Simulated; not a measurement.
A structure of Rh 3C slid on a slip plane off equilibrium:

```yaml
crystal:
  lattice:
    - [2.70960, 0.00000, 0.00000]
    - [-1.35480, 2.34658, 0.00000]
    - [0.81288, 0.00000, 19.91141]
  atoms:
    - { symbol: Rh, position: [0.00000, 0.00000, 0.00000] }
    - { symbol: Rh, position: [0.30000, 0.66667, 0.11111] }
    - { symbol: Rh, position: [0.60000, 0.33333, 0.22222] }
    - { symbol: Rh, position: [0.90000, 0.00000, 0.33333] }
    - { symbol: Rh, position: [0.20000, 0.66667, 0.44444] }
    - { symbol: Rh, position: [0.50000, 0.33333, 0.55556] }
    - { symbol: Rh, position: [0.80000, 0.00000, 0.66667] }
    - { symbol: Rh, position: [0.10000, 0.66667, 0.77778] }
    - { symbol: Rh, position: [0.40000, 0.33333, 0.88889] }
```

Computed with PBE (plane waves to 420 eV, PAW). Spin–orbit coupling is left out. Its k-point mesh 27×27×5, Fermi–Dirac width 0.1 eV.

What forces act on the atoms (eV/Å, in the order given)?


| atom | Fx | Fy | Fz |
|---|---|---|---|
| Rh1 | -0.445 | -0.655 | 1.407 |
| Rh2 | -0.073 | 0.006 | -0.008 |
| Rh3 | -0.037 | -0.026 | -0.006 |
| Rh4 | 0.003 | 0.000 | -0.010 |
| Rh5 | 0.000 | 0.000 | 0.000 |
| Rh6 | -0.003 | 0.000 | 0.010 |
| Rh7 | 0.037 | 0.026 | 0.006 |
| Rh8 | 0.073 | -0.006 | 0.008 |
| Rh9 | 0.445 | 0.655 | -1.407 |
